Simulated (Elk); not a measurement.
Input and output of a self-consistent single point for CsI (P1, 2 atoms in the cell) (Elk)

Level of theory: PBE, all-electron FP-LAPW, Elk's shipped species files, APW+lo basis with extra local orbitals (Elk).

Input as run:

```
tasks
  0

xctype
  20

rgkmax
  7.5

gmaxvr
  16.0

nxlo
  2

lorbcnd
  .true.

lmaxi
  3

swidth
  0.00183747

maxscl
  100

scale
  1.889726125

avec
    4.6652100000    0.0000000000    0.0000000000
    0.0000000000    4.6652100000    0.0000000000
    0.0000000000    0.0000000000    4.6652100000

sppath
  'species/'

atoms
  2
  'Cs.in'
  1
  -0.0021680000  -0.0036730000  -0.0002980000    0.0 0.0 0.0
  'I.in'
  1
  0.5021680000  0.5036730000  0.5002980000    0.0 0.0 0.0

ngridk
  5 5 5
```

Output (repeated stretches shortened):

```
│ Elk code version 10.2.4 │

All units are atomic (Hartree, Bohr, etc.)

│ Ground-state run starting from atomic densities │

Lattice vectors :
   8.815969216       0.000000000       0.000000000
   0.000000000       8.815969216       0.000000000
   0.000000000       0.000000000       8.815969216

Unit cell volume      :    685.1887047
Brillouin zone volume :   0.3620173709

Muffin-tin inner radius fraction :   0.1000000000E-01

Nuclei treated as point charges

Species :    1 (Cs)
 parameters loaded from : Cs.in
 name : caesium
 nuclear charge    :   -55.00000000
 electronic charge :    55.00000000
 atomic mass :    242271.8144
 muffin-tin radius :    2.800000000
 number of radial points in muffin-tin :    697
 atomic positions (lattice), magnetic fields (Cartesian) :
   1 :   0.00000000  0.00000000  0.00000000    0.00000000  0.00000000  0.00000000

Species :    2 (I)
 parameters loaded from : I.in
 name : iodine
 nuclear charge    :   -53.00000000
 electronic charge :    53.00000000
 atomic mass :    231332.6970
 muffin-tin radius :    2.600000000
 number of radial points in muffin-tin :    597
 atomic positions (lattice), magnetic fields (Cartesian) :
   1 :   0.50433600  0.50734600  0.50059600    0.00000000  0.00000000  0.00000000

Total number of atoms per unit cell :    2

Spin treatment :
 spin-unpolarised

Number of Bravais lattice symmetries :   48
Number of crystal symmetries         :    1
Crystal has no inversion symmetry
Complex Hermitian eigensolver will be used

k-point grid :      5     5     5
k-point offset :    0.000000000       0.000000000       0.000000000
k-point set is reduced with full crystal symmetry group
Total number of k-points :      125

Muffin-tin radius times maximum |G+k| :    7.500000000
 using average radius
Maximum |G+k| for APW functions       :    2.777777778
Maximum (1/2)|G+k|²                   :    3.858024691
Maximum |G| for potential and density :    16.00000000
 potential will be trimmed for |G| > 2 gkmax
Constant for pseudocharge density :   11
Radial integration step length :    4

G-vector grid sizes :     45    45    45
Number of G-vectors :    47257

Maximum angular momentum used for
 APW functions                      :    8
 outer part of muffin-tin           :    6
 inner part of muffin-tin           :    3

Total nuclear charge    :   -108.0000000
Total core charge       :    72.00000000
Total valence charge    :    36.00000000
Total excess charge     :    0.000000000
Total electronic charge :    108.0000000

Effective Wigner radius, rₛ :    1.148416112

Number of empty states         :    8
Total number of valence states :   26
Total number of core states    :   72

Conduction state local-orbitals added automatically
Total number of local-orbitals :  163

Exchange-correlation functional :     20     0     0
 Perdew-Burke-Ernzerhof, Phys. Rev. Lett. 77, 3865 (1996)
 gradient requirement :    1
 generalised gradient approximation (GGA)

Smearing type :    3
 Fermi-Dirac
Smearing width :   0.1837470000E-02
Effective electronic temperature (K) :    580.2271348

Mixing type :    3
 Broyden mixing, J. Phys. A: Math. Gen. 17, L317 (1984)

Kohn-Sham potential initialised from atomic data

│ Self-consistent loop started │
│ Loop number : 1 │
 total energy                :     -14919.5954218
│ Loop number : 2 │
 total energy                :     -14919.5256659
RMS change in Kohn-Sham potential (target) :   0.1024092441     (  0.1000000000E-05)
Absolute change in total energy (target)   :   0.6975582367E-01 (  0.1000000000E-03)
│ Loop number : 3 │
 total energy                :     -14918.9905088
RMS change in Kohn-Sham potential (target) :   0.9615796101E-01 (  0.1000000000E-05)
Absolute change in total energy (target)   :   0.5525961348     (  0.1000000000E-03)
│ Loop number : 4 │
 total energy                :     -14915.4084795
RMS change in Kohn-Sham potential (target) :   0.5879582676E-01 (  0.1000000000E-05)
Absolute change in total energy (target)   :    3.720178325     (  0.1000000000E-03)
│ Loop number : 5 │
 total energy                :     -14911.8592672
RMS change in Kohn-Sham potential (target) :   0.2199087297E-01 (  0.1000000000E-05)
Absolute change in total energy (target)   :    4.479256825     (  0.1000000000E-03)
│ Loop number : 6 │
 total energy                :     -14910.3331085
RMS change in Kohn-Sham potential (target) :   0.6255933526E-02 (  0.1000000000E-05)
Absolute change in total energy (target)   :    2.645972983     (  0.1000000000E-03)
│ Loop number : 7 │
 total energy                :     -14909.6967593
RMS change in Kohn-Sham potential (target) :   0.5385472955E-03 (  0.1000000000E-05)
Absolute change in total energy (target)   :    1.297842425     (  0.1000000000E-03)
│ Loop number : 8 │
 total energy                :     -14909.6444484
RMS change in Kohn-Sham potential (target) :   0.1220558557E-03 (  0.1000000000E-05)
Absolute change in total energy (target)   :   0.3767715129     (  0.1000000000E-03)
│ Loop number : 9 │
 total energy                :     -14909.6422029
RMS change in Kohn-Sham potential (target) :   0.4470169358E-04 (  0.1000000000E-05)
Absolute change in total energy (target)   :   0.9643831986E-01 (  0.1000000000E-03)
│ Loop number : 10 │
 total energy                :     -14909.6380570
RMS change in Kohn-Sham potential (target) :   0.2279334490E-04 (  0.1000000000E-05)
Absolute change in total energy (target)   :   0.2825546748E-01 (  0.1000000000E-03)
│ Loop number : 11 │
 total energy                :     -14909.6359079
RMS change in Kohn-Sham potential (target) :   0.7291951743E-05 (  0.1000000000E-05)
Absolute change in total energy (target)   :   0.9212984307E-02 (  0.1000000000E-03)
│ Loop number : 12 │
 total energy                :     -14909.6357779
RMS change in Kohn-Sham potential (target) :   0.3122776309E-05 (  0.1000000000E-05)
Absolute change in total energy (target)   :   0.2433266878E-02 (  0.1000000000E-03)
│ Loop number : 13 │
 total energy                :     -14909.6356779
RMS change in Kohn-Sham potential (target) :   0.2397347800E-06 (  0.1000000000E-05)
Absolute change in total energy (target)   :   0.7083509518E-03 (  0.1000000000E-03)
│ Loop number : 14 │
 total energy                :     -14909.6356661
RMS change in Kohn-Sham potential (target) :   0.8863540079E-07 (  0.1000000000E-05)
Absolute change in total energy (target)   :   0.1888170009E-03 (  0.1000000000E-03)
│ Loop number : 15 │
 total energy                :     -14909.6356669
RMS change in Kohn-Sham potential (target) :   0.3107530565E-07 (  0.1000000000E-05)
Absolute change in total energy (target)   :   0.4648181311E-04 (  0.1000000000E-03)
Convergence targets achieved

│ Loop number : 16 │

Energies :
 Fermi                       :     0.102380286789
 sum of eigenvalues          :     -9122.35012559
 electron kinetic            :      15840.7141117
 core electron kinetic       :      15412.3824275
 Coulomb                     :     -30375.7395019
 Coulomb potential           :     -24474.1978508
 nuclear-nuclear             :     -1063.56984022
 electron-nuclear            :     -34150.1414725
 Hartree                     :      4837.97181085
 Madelung                    :     -18138.6405765
 xc potential                :     -488.866386420
 exchange                    :     -368.821666549
 correlation                 :     -5.78860763653
 electron entropic           :    -0.427531399146E-11
 total energy                :     -14909.6356644

Density of states at Fermi energy :   0.5329862378E-07
 (states/Hartree/unit cell)

Estimated indirect band gap :   0.1371518549
 from k-point     54 to k-point      1
Estimated direct band gap   :   0.1391591355
 at k-point      1

Charges :
 core                        :    72.00000000
 valence                     :    36.00000000
 interstitial                :    4.043069149
 muffin-tins (core leakage)
  species :    1 (Cs)
   atom    1                 :    53.00444971     (  0.1230491066E-04)
  species :    2 (I)
   atom    1                 :    50.95248114     (  0.2012574080E-03)
 total in muffin-tins        :    103.9569309
 total calculated charge     :    107.9941353
 total charge                :    108.0000000
 error                       :   0.5864732595E-02

│ Self-consistent loop stopped │
```

The run converged in 16 iterations. The count includes the last loop, which Elk runs after its targets are met.

The starting cell comes from a database of computed structures (which also holds hypothetical and non-ambient phases and stackings), without a prior relaxation at this level. Its atoms were displaced at random from the sites of space group no. 221. Spin-orbit coupling is off. Values depend on the basis (sphere radii, cutoffs, local orbitals), which need not be converged.

Cost on one core of a shared machine: roughly 2 min.
